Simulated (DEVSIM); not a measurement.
System: Schottky contact on n-type GaP, at 300 K.

```csv
layer (left to right),material,thickness (μm),Nd (cm⁻³),τn (s),τp (s)
1,GaP,7.20,3.1e16,5e-7,5e-7
2,GaP,0.930,1.8e18,5e-7,5e-7
```

Left contact: Schottky, work function 5.43 eV, emission velocity 9.5e6 cm/s. Right contact: ohmic. Voltage is applied to the left contact. Recombination: SRH at mid-gap, radiative, Auger. Mobility is μmin + (μ − μmin)/(1 + (N/Nref)^α).

This is a model device: material constants are rounded textbook-type values typed into the input, and sizes, dopings and lifetimes were drawn at random. Values at 300 K.

| parameter | GaP |
|---|---|
| gap (eV) | 2.26 |
| affinity (eV) | 3.8 |
| permittivity | 11.1 |
| Nc (cm⁻³) | 1.8e19 |
| Nv (cm⁻³) | 1.9e19 |
| μn (cm²/Vs) | 250 |
| μp (cm²/Vs) | 150 |
| μn,min | 10 |
| μp,min | 10 |
| Nref,n | 4.4e18 |
| Nref,p | 1e18 |
| αn | 0.8 |
| αp | 0.85 |
| B (cm³/s) | 1e-13 |
| Cn (cm⁶/s) | 1e-30 |
| Cp (cm⁶/s) | 1e-30 |

DEVSIM, 1D drift-diffusion, Boltzmann statistics, complete ionisation; no tunnelling, impact ionisation, image-force lowering or self-heating. Metal contacts follow the ideal Schottky-Mott rule: no Fermi-level pinning, no interface dipoles.

Tabulate band edges, carrier densities and field at -20.0 V on the left contact.

Energies count from the Fermi level of the right contact; mesh points crowd at the junctions.

| x (μm) | Ec (eV) | Ev (eV) | n (cm⁻³) | p (cm⁻³) | field (V/cm) |
|---|---|---|---|---|---|
| 0.000 | 21.630 | 19.370 | < 1e2 | 5.0e8 | -470000 |
| 0.02398 | 20.528 | 18.268 | < 1e2 | < 1e2 | -450000 |
| 0.07572 | 18.250 | 15.990 | < 1e2 | < 1e2 | -430000 |
| 0.1748 | 14.263 | 12.003 | < 1e2 | < 1e2 | -380000 |
| 0.5024 | 4.619 | 2.359 | < 1e2 | < 1e2 | -210000 |
| 1.025 | 0.165 | -2.095 | 3.1e16 | < 1e2 | -150 |
| 2.152 | 0.165 | -2.095 | 3.1e16 | < 1e2 | ≈ 0 |
| 4.808 | 0.165 | -2.095 | 3.1e16 | < 1e2 | ≈ 0 |
| 6.011 | 0.165 | -2.095 | 3.1e16 | < 1e2 | ≈ 0 |
| 6.640 | 0.165 | -2.095 | 3.1e16 | < 1e2 | ≈ 0 |
| 6.931 | 0.165 | -2.095 | 3.1e16 | < 1e2 | ≈ 0 |
| 7.113 | 0.163 | -2.096 | 3.2e16 | < 1e2 | -480 |
| 7.168 | 0.151 | -2.109 | 5.2e16 | < 1e2 | -6500 |
| 7.197 | 0.098 | -2.162 | 4.1e17 | < 1e2 | -51000 |
| 7.230 | 0.060 | -2.200 | 1.8e18 | < 1e2 | ≈ 0 |
| 7.281 | 0.060 | -2.200 | 1.8e18 | < 1e2 | ≈ 0 |
| 7.387 | 0.060 | -2.200 | 1.8e18 | < 1e2 | ≈ 0 |
| 7.585 | 0.060 | -2.200 | 1.8e18 | < 1e2 | ≈ 0 |
| 7.920 | 0.060 | -2.200 | 1.8e18 | < 1e2 | ≈ 0 |
| 8.034 | 0.060 | -2.200 | 1.8e18 | < 1e2 | ≈ 0 |
| 8.095 | 0.060 | -2.200 | 1.8e18 | < 1e2 | ≈ 0 |
| 8.130 | 0.060 | -2.200 | 1.8e18 | < 1e2 | ≈ 0 |
